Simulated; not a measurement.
How the cohesive energy of Si (P6₃/mmc, No. 194, 4 atoms in the cell; start mp-165; another form than the element's usual one) moves with the method

No measured value is used here.

| level (code) | value (eV/atom) | cell (Å³/atom) |
|---|---|---|
| LDA | ? | 19.68 |
| PBE | 4.55 | 20.44 |
| PBEsol | 4.93 | 20.03 |
| PBE-D3(BJ) | 4.86 | 19.90 |
| r²SCAN | ? | 20.16 |
| r²SCAN+rVV10 | 4.80 | 20.07 |

### Question
Complete the blanks.

### Answer

- LDA, value (eV/atom): 5.28
- r²SCAN, value (eV/atom): 4.66

Free atoms are spin-polarised, in the lowest state found; at levels without +SOC their spin–orbit coupling is left out.  LDA, PBE, PBEsol, PBE-D3(BJ), r²SCAN, r²SCAN+rVV10: the relaxation could not lower the start's symmetry, so the cell can be a saddle point above a distorted one. Each level is taken at its own relaxed cell. Cutoffs differ between the levels. The program's density-functional and Hartree–Fock values are scalar-relativistic unless marked +SOC, with PAW data made under PBE.

A start named mp-… is a Materials Project structure, which need not be a measured phase.
